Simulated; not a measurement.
Ni(OH)2 (P-3m1, No. 164; cell taken from a computed entry) was calculated with PBE-D3(BJ) (PAW).

Settings: plane-wave cutoff 500 eV, spin-polarised start, scalar-relativistic PAW data made under PBE.

Computed at the level's own relaxed cell.

Q: Give the computed equilibrium volume per atom, lattice constant a and lattice parameter c.

A: 
- equilibrium volume per atom = 7.66 Å³/atom
- lattice constant a = 3.153 Å
- lattice parameter c = 4.447 Å

Note: the magnetic order was assumed, not searched for or taken from measurement; a distance lies near a switch of the dispersion term, which can move the cell; the relaxation could not lower the start's symmetry, so the cell can be a saddle point above a distorted one.

Static lattice: no zero-point or thermal effects.

It cost around 6 core-minutes (rough) of CPU time.
